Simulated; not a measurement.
Si (R-3m), r2SCAN with spin-orbit coupling, rigid bands: Condition of this run: biaxial stress in (111) of 3.6 GPa (compression positive) (the target of the relaxation). band gap 0.59 eV, N_c = 4.03e19 cm⁻³ and N_v = 1.06e19 cm⁻³ at 300 K, conductivity masses, averaged over directions, of 0.294 mₑ (electrons) and 0.316 mₑ (holes). Take k_BT = 0.02585 eV.

### Question
What built-in voltage has an abrupt junction with N_A = 1e17 and N_D = 1e18 cm⁻³, all dopants ionised?

### Answer
V_bi = E_g/e − (k_BT/e) ln(N_c N_v/(N_A N_D)) = 0.59 − 0.02585 × 8.36 = 0.37 V. It follows the computed gap one for one.

### Question
What thermal injection velocity √(2k_BT/πm) do the direction-averaged masses give for a ballistic channel?

### Answer
9.92e6 cm/s for electrons and 9.57e6 cm/s for holes, a ratio of √(m_h/m_e) = 1.04, for dilute carriers. The stress makes both masses anisotropic, so the velocities and their ratio in a real channel depend on its direction.

### Question
Find the intrinsic carrier density and the intrinsic Fermi level.

### Answer
n_i = √(N_c N_v) exp(−E_g/2k_BT) = 2.07e19 × exp(−11.41) = 2.3e14 cm⁻³. The level lies (k_BT/2) ln(N_v/N_c) = -17 meV from mid-gap (positive towards the conduction band). Each 0.1 eV added to the gap lowers n_i by a factor of 6.9.

Rigid, parabolic bands with the computed gap; masses take one relaxation time for all states. Geometry: cell and atoms relaxed with PBEsol.
